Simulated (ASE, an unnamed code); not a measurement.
A thermal frame of CoSi2, cell Co32Si64, held well above this temperature first [in the CHGNet run: it was liquid; mean temperature 1732 K (target 1730 K); density 4.44 g/cm³, volume +12 % from the start crystal's], from MD with the machine-learned potential CHGNet 0.3.0 in ASE at 1730 K. These are PBEsol (plane waves, PAW; the unnamed code) values and carry that method's errors.

```json
{
 "plane_wave_cutoff": "420 eV",
 "k-points": "one point, (1/4, 1/4, 1/4)",
 "Fermi-Dirac width": "0.149 eV",
 "spin": "not polarised; no spin-orbit coupling"
}
```

A check of the k-sampling: on the last frame of the same run a denser mesh moved the PBE forces by 0.034 eV/Å rms, the static pressure by -0.01 GPa and the free energy by -1 meV/atom. Warnings of the run: pseudo functional mismatch.

```yaml
crystal:
  lattice:
    - [11.13068, 0.00000, 0.00000]
    - [0.00000, 11.13068, 0.00000]
    - [0.00000, 0.00000, 11.13068]
  atoms:
    - { symbol: Co, position: [0.83973, 0.96752, 0.16911] }
    - { symbol: Si, position: [0.52778, 0.31436, 0.08638] }
    - { symbol: Si, position: [0.23648, 0.95259, 0.28203] }
    - { symbol: Co, position: [0.10211, 0.39778, 0.28743] }
    - { symbol: Si, position: [0.00632, 0.32931, 0.13569] }
    - { symbol: Si, position: [0.00686, 0.33413, 0.79506] }
    - { symbol: Co, position: [0.32692, 0.00620, 0.71478] }
    - { symbol: Si, position: [0.42112, 0.58227, 0.98474] }
    - { symbol: Si, position: [0.11709, 0.16710, 0.04713] }
    - { symbol: Co, position: [0.38737, 0.43366, 0.18386] }
    - { symbol: Si, position: [0.78238, 0.91617, 0.69129] }
    - { symbol: Si, position: [0.33938, 0.67098, 0.42675] }
    - { symbol: Co, position: [0.95388, 0.86004, 0.58374] }
    - { symbol: Si, position: [0.84829, 0.59761, 0.95109] }
    - { symbol: Si, position: [0.92352, 0.08198, 0.91693] }
    - { symbol: Co, position: [0.86011, 0.68648, 0.65302] }
    - { symbol: Si, position: [0.10224, 0.98701, 0.43099] }
    - { symbol: Si, position: [0.88782, 0.53671, 0.49806] }
    - { symbol: Co, position: [0.57003, 0.16830, 0.49254] }
    - { symbol: Si, position: [0.30824, 0.21885, 0.71928] }
    - { symbol: Si, position: [0.41759, 0.97482, 0.16176] }
    - { symbol: Co, position: [0.08440, 0.45056, 0.47615] }
    - { symbol: Si, position: [0.34486, 0.87599, 0.92144] }
    - { symbol: Si, position: [0.31176, 0.41478, 0.98702] }
    - { symbol: Co, position: [0.91584, 0.41320, 0.98845] }
    - { symbol: Si, position: [0.72489, 0.48554, 0.71356] }
    - { symbol: Si, position: [0.06672, 0.70685, 0.67226] }
    - { symbol: Co, position: [0.21260, 0.82086, 0.45491] }
    - { symbol: Si, position: [0.21822, 0.50697, 0.16372] }
    - { symbol: Si, position: [0.34462, 0.76405, 0.11351] }
    - { symbol: Co, position: [0.41436, 0.63781, 0.24068] }
    - { symbol: Si, position: [0.63703, 0.63635, 0.43714] }
    - { symbol: Si, position: [0.40193, 0.88733, 0.54555] }
    - { symbol: Co, position: [0.88732, 0.75694, 0.06915] }
    - { symbol: Si, position: [0.28506, 0.46163, 0.38966] }
    - { symbol: Si, position: [0.63139, 0.58378, 0.00274] }
    - { symbol: Co, position: [0.93603, 0.09587, 0.47318] }
    - { symbol: Si, position: [0.01655, 0.95865, 0.08116] }
    - { symbol: Si, position: [0.89806, 0.86914, 0.88474] }
    - { symbol: Co, position: [0.07997, 0.94890, 0.88748] }
    - { symbol: Si, position: [0.70990, 0.27860, 0.59429] }
    - { symbol: Si, position: [0.53019, 0.73542, 0.88968] }
    - { symbol: Co, position: [0.10936, 0.15066, 0.82169] }
    - { symbol: Si, position: [0.16330, 0.90328, 0.64680] }
    - { symbol: Si, position: [0.13557, 0.46772, 0.68818] }
    - { symbol: Co, position: [0.47804, 0.57445, 0.78149] }
    - { symbol: Si, position: [0.58395, 0.38336, 0.89004] }
    - { symbol: Si, position: [0.74922, 0.79806, 0.18137] }
    - { symbol: Co, position: [0.44293, 0.79785, 0.73314] }
    - { symbol: Si, position: [0.34697, 0.45228, 0.65598] }
    - { symbol: Si, position: [0.54783, 0.14139, 0.74294] }
    - { symbol: Co, position: [0.22360, 0.89810, 0.09579] }
    - { symbol: Si, position: [0.49456, 0.11267, 0.04503] }
    - { symbol: Si, position: [0.77461, 0.27664, 0.03500] }
    - { symbol: Co, position: [0.64875, 0.13769, 0.14355] }
    - { symbol: Si, position: [0.03515, 0.79564, 0.21370] }
    - { symbol: Si, position: [0.83772, 0.49361, 0.15814] }
    - { symbol: Co, position: [0.93687, 0.14786, 0.11145] }
    - { symbol: Si, position: [0.41475, 0.25319, 0.30383] }
    - { symbol: Si, position: [0.78141, 0.08286, 0.58729] }
    - { symbol: Co, position: [0.41267, 0.95450, 0.37655] }
    - { symbol: Si, position: [0.28523, 0.08829, 0.88381] }
    - { symbol: Si, position: [0.37421, 0.10385, 0.53322] }
    - { symbol: Co, position: [0.37089, 0.31341, 0.50007] }
    - { symbol: Si, position: [0.63801, 0.92702, 0.45645] }
    - { symbol: Si, position: [0.69558, 0.71000, 0.75253] }
    - { symbol: Co, position: [0.72152, 0.03571, 0.80133] }
    - { symbol: Si, position: [0.75362, 0.25212, 0.81507] }
    - { symbol: Si, position: [0.02618, 0.06797, 0.67562] }
    - { symbol: Co, position: [0.72846, 0.47066, 0.33752] }
    - { symbol: Si, position: [0.08829, 0.25433, 0.44711] }
    - { symbol: Si, position: [0.58700, 0.05915, 0.31970] }
    - { symbol: Co, position: [0.42943, 0.24098, 0.89510] }
    - { symbol: Si, position: [0.12185, 0.74419, 0.99649] }
    - { symbol: Si, position: [0.82417, 0.72100, 0.45518] }
    - { symbol: Co, position: [0.53384, 0.34629, 0.66067] }
    - { symbol: Si, position: [0.56092, 0.40111, 0.47403] }
    - { symbol: Si, position: [0.52185, 0.78590, 0.32052] }
    - { symbol: Co, position: [0.90652, 0.38258, 0.61649] }
    - { symbol: Si, position: [0.58600, 0.52054, 0.19932] }
    - { symbol: Si, position: [0.82332, 0.10873, 0.28359] }
    - { symbol: Co, position: [0.61430, 0.78289, 0.57495] }
    - { symbol: Si, position: [0.68138, 0.26571, 0.34128] }
    - { symbol: Si, position: [0.91591, 0.89735, 0.36089] }
    - { symbol: Co, position: [0.70560, 0.80729, 0.92944] }
    - { symbol: Si, position: [0.09163, 0.46718, 0.93109] }
    - { symbol: Si, position: [0.23760, 0.25228, 0.19982] }
    - { symbol: Co, position: [0.55645, 0.74588, 0.08993] }
    - { symbol: Si, position: [0.46203, 0.63839, 0.59039] }
    - { symbol: Si, position: [0.56866, 0.94102, 0.71472] }
    - { symbol: Co, position: [0.94450, 0.55486, 0.78085] }
    - { symbol: Si, position: [0.68135, 0.99949, 0.01066] }
    - { symbol: Si, position: [0.09519, 0.64742, 0.44414] }
    - { symbol: Co, position: [0.03924, 0.57432, 0.14267] }
    - { symbol: Si, position: [0.86589, 0.33209, 0.42886] }
    - { symbol: Si, position: [0.23811, 0.73096, 0.79121] }
```

Q: Give the forces on all atoms (eV/Å), the static pressure (no kinetic part).

A: 
```tsv
atom	Fx Fy Fz
Co1	-0.425 -1.742 -1.140
Si2	0.271 0.232 0.444
Si3	0.050 -0.137 0.465
Co4	0.463 -0.505 -0.454
Si5	0.070 0.469 1.061
Si6	-0.919 -1.523 0.037
Co7	0.532 -0.902 -0.925
Si8	-0.902 1.081 0.848
Si9	1.495 -1.108 -1.684
Co10	1.852 -2.021 -0.277
Si11	2.575 -5.891 -2.434
Si12	-0.592 -0.038 -0.832
Co13	0.966 1.470 -0.643
Si14	-0.220 0.931 0.027
Si15	-0.184 1.421 -0.885
Co16	-1.025 0.198 -0.429
Si17	-0.784 0.842 0.811
Si18	0.669 -0.652 -0.015
Co19	-0.362 0.234 0.459
Si20	-0.181 0.876 -0.746
Si21	-0.667 -1.522 1.242
Co22	-0.434 0.545 2.019
Si23	-0.110 0.830 -1.265
Si24	-0.502 -2.375 -0.901
Co25	-0.759 0.042 -0.457
Si26	0.639 -0.085 0.185
Si27	-0.865 -0.852 -0.081
Co28	-0.201 -0.055 0.612
Si29	-1.171 1.307 0.690
Si30	1.295 -2.124 0.315
Co31	0.002 -1.081 0.584
Si32	-0.995 -1.329 -1.020
Si33	-0.910 -2.104 2.559
Co34	2.589 -0.517 -1.285
Si35	-0.035 -0.258 -0.358
Si36	2.308 -0.903 -0.457
Co37	1.656 0.142 -0.435
Si38	0.535 0.300 -0.499
Si39	-0.239 -1.106 0.209
Co40	0.750 -1.490 0.299
Si41	1.030 0.679 0.207
Si42	-0.428 1.874 0.403
Co43	0.167 1.763 0.542
Si44	0.252 -0.148 -0.667
Si45	-1.010 0.600 -0.787
Co46	0.500 -1.058 -0.514
Si47	-0.005 0.717 -1.465
Si48	-3.245 -0.367 0.559
Co49	-2.206 -0.293 -0.710
Si50	0.471 -0.300 0.032
Si51	-0.661 1.860 0.081
Co52	-2.283 1.859 -1.339
Si53	-1.831 0.179 -2.836
Si54	-0.148 -0.682 0.422
Co55	3.163 1.859 1.858
Si56	0.345 -1.672 0.432
Si57	-0.029 0.775 0.848
Co58	-1.512 0.389 -0.673
Si59	0.630 0.348 1.031
Si60	-0.736 1.102 -0.840
Co61	1.162 1.634 -1.883
Si62	0.421 0.195 2.747
Si63	-0.118 0.523 -0.232
Co64	0.505 -0.302 0.352
Si65	0.613 0.968 0.519
Si66	-0.822 -0.808 0.086
Co67	-0.348 2.986 3.650
Si68	0.659 -0.271 0.054
Si69	-1.254 -0.587 -1.659
Co70	-0.357 -0.244 0.343
Si71	-0.368 -0.787 -0.302
Si72	-0.913 0.898 -1.327
Co73	-0.107 0.263 0.021
Si74	-0.371 -0.426 -0.408
Si75	0.494 2.349 -0.224
Co76	-0.046 -0.110 2.045
Si77	-0.517 0.439 -0.751
Si78	-0.092 -0.007 -1.305
Co79	-0.671 -0.148 1.209
Si80	-0.469 0.066 0.713
Si81	1.032 1.697 1.828
Co82	0.369 -0.363 1.497
Si83	-0.567 0.266 -0.635
Si84	-0.787 0.688 0.097
Co85	1.286 0.357 0.875
Si86	1.622 1.443 0.826
Si87	-1.018 1.130 0.107
Co88	-0.560 0.292 1.324
Si89	0.520 0.610 0.557
Si90	-0.448 -0.960 0.012
Co91	0.709 -1.578 0.080
Si92	0.697 -1.172 -0.591
Si93	0.573 0.408 -0.313
Co94	-1.064 0.894 -1.472
Si95	1.032 -0.424 -0.560
Si96	0.501 -0.005 0.492
```
- static pressure (no kinetic part) = -3.29 GPa
